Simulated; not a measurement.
Relaxed 54-atom cells of (Al,Ga)N in the zinc blende type, of low symmetry and near-random order, with the end members in the same type and cell. The zinc blende type need not be the stable form of AlN and GaN, so that mixing against the stable forms can cost more. Left out are ordered and sheared cells and those that changed their type; one cell stands for each fraction.

Method: PBE (plane waves to 420 eV, PAW). Scalar-relativistic, without spin–orbit coupling; PBE gaps are too small against experiment.

| cell | fraction of Ga | volume (Å³/atom) |
|---|---|---|
| AlN | 0 | 10.67 |
| Al20Ga7N27 | 0.2593 | 10.94 |
| Al19Ga8N27 | 0.2963 | withheld |
| Al14Ga13N27 | 0.4815 | 11.18 |
| GaN | 1 | 11.77 |

**Question.** Fit y = y0 + (y1 − y0) x − b x (1 − x), with y0 and y1 the end rows to the rows shown by least squares, with x the second column and y the third, and predict the withheld row.

**Answer.** The fit gives b = 0.08, with a root-mean-square miss of 0.000 on the rows shown. At x = 0.2963 it predicts 10.98; the run gives 10.98, a miss of 0.00.
